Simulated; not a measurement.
PbI2 (P3m1, No. 156, 36 atoms in the cell; start mp-1203179), treated with r²SCAN (PAW).

Numerical settings: plane-wave cutoff 560 eV, 6×6×1 k mesh (along the axes of the cell as run), Fermi–Dirac smearing 0.01 eV, scalar-relativistic PAW data made under PBE.

Cell (relaxed at this level):

```
PbI2
1.0
    4.62718     0.00000     0.00000
   -2.31359     4.00726     0.00000
    0.00000     0.00000    87.81512
Pb I
12 24
Direct
  0.00000   0.00000   0.97910
  0.00000   0.00000   0.89583
  0.00000   0.00000   0.81252
  0.00000   0.00000   0.72916
  0.00000   0.00000   0.64581
  0.00000   0.00000   0.56249
  0.66667   0.33333   0.47914
  0.66667   0.33333   0.39590
  0.00000   0.00000   0.31255
  0.00000   0.00000   0.22923
  0.66667   0.33333   0.14578
  0.66667   0.33333   0.06248
  0.66667   0.33333   0.00030
  0.33333   0.66667   0.95789
  0.66667   0.33333   0.91703
  0.33333   0.66667   0.87462
  0.66667   0.33333   0.83373
  0.33333   0.66667   0.79131
  0.66667   0.33333   0.75038
  0.33333   0.66667   0.70796
  0.66667   0.33333   0.66703
  0.33333   0.66667   0.62461
  0.66667   0.33333   0.58370
  0.33333   0.66667   0.54129
  0.00000   0.00000   0.50034
  0.33333   0.66667   0.45793
  0.00000   0.00000   0.41710
  0.33333   0.66667   0.37470
  0.66667   0.33333   0.33375
  0.33333   0.66667   0.29134
  0.66667   0.33333   0.25045
  0.33333   0.66667   0.20803
  0.00000   0.00000   0.16699
  0.33333   0.66667   0.12457
  0.00000   0.00000   0.08369
  0.33333   0.66667   0.04128
```

Q: What does this level give for the band gap?

A: 
* **band gap**: 2.77 eV (on the SCF k mesh)

Note: the relaxation could not lower the start's symmetry, so the cell can be a saddle point above a distorted one.

Spin–orbit coupling is not included; with these elements it can move the gap by several tenths of an eV or more.

Static lattice: no zero-point or thermal effects.

A start named mp-… is a Materials Project structure, which need not be a measured phase.

The program is an electronic-structure code.
